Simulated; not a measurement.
Start of a relaxation of hcp Zr (0 0 1) on wurtzite ZnO (0 0 1) (film strained to the substrate, faces as cut), prepared with a machine-learned potential:

```yaml
crystal:
  lattice:
    - [3.27949, 0.00000, -0.03110]
    - [1.63974, 2.84012, -0.00247]
    - [0.96805, 0.36529, 26.27697]
  atoms:
    - { symbol: Zn, position: [0.28819, 0.33448, 0.03484] }
    - { symbol: Zn, position: [0.60711, 0.65563, 0.13709] }
    - { symbol: O, position: [0.27645, 0.32607, 0.11529] }
    - { symbol: O, position: [0.58882, 0.64969, 0.21433] }
    - { symbol: Zn, position: [0.25188, 0.31265, 0.23823] }
    - { symbol: Zn, position: [0.56008, 0.63522, 0.33887] }
    - { symbol: O, position: [0.23053, 0.30561, 0.31518] }
    - { symbol: O, position: [0.54840, 0.62173, 0.41574] }
    - { symbol: Zn, position: [0.21199, 0.28443, 0.43873] }
    - { symbol: Zn, position: [0.55774, 0.58233, 0.53718] }
    - { symbol: O, position: [0.22690, 0.25312, 0.51632] }
    - { symbol: O, position: [0.58015, 0.53962, 0.61443] }
    - { symbol: Zr, position: [0.94058, 0.84199, 0.66105] }
    - { symbol: Zr, position: [0.80312, 0.37852, 0.75792] }
    - { symbol: Zr, position: [0.13822, 0.68718, 0.85537] }
    - { symbol: Zr, position: [0.80927, 0.32992, 0.95102] }
```

All values below come from PBE (plane waves to 420 eV, PAW). No spin–orbit coupling; the runs are not spin-polarised. Its k-point mesh 11×11×1, Fermi–Dirac width 0.05 eV.

Held fixed: cell quantities a, b, gamma; free forces relaxed under 0.04 eV/Å.

### Question
What does it relax into, and how much energy is released?

### Answer
The energy falls by 0.544 eV, and the end has space group P1.

```yaml
crystal:
  lattice:
    - [3.27956, -0.00048, 0.02271]
    - [1.63981, 2.83967, 0.04863]
    - [1.39906, 0.58912, 26.26321]
  atoms:
    - { symbol: Zn, position: [0.29710, 0.43476, 0.03601] }
    - { symbol: Zn, position: [0.59614, 0.73702, 0.13694] }
    - { symbol: O, position: [0.27148, 0.41189, 0.11131] }
    - { symbol: O, position: [0.56880, 0.71330, 0.21273] }
    - { symbol: Zn, position: [0.22708, 0.37179, 0.23801] }
    - { symbol: Zn, position: [0.53054, 0.66924, 0.33873] }
    - { symbol: O, position: [0.20498, 0.34399, 0.31432] }
    - { symbol: O, position: [0.50924, 0.63954, 0.41562] }
    - { symbol: Zn, position: [0.16846, 0.29831, 0.43916] }
    - { symbol: Zn, position: [0.47153, 0.59400, 0.53934] }
    - { symbol: O, position: [0.14520, 0.26848, 0.51664] }
    - { symbol: O, position: [0.44418, 0.56635, 0.61754] }
    - { symbol: Zr, position: [0.76456, 0.88503, 0.66019] }
    - { symbol: Zr, position: [0.06810, 0.18479, 0.75745] }
    - { symbol: Zr, position: [0.35794, 0.49248, 0.85620] }
    - { symbol: Zr, position: [0.99416, 0.12723, 0.95143] }
```
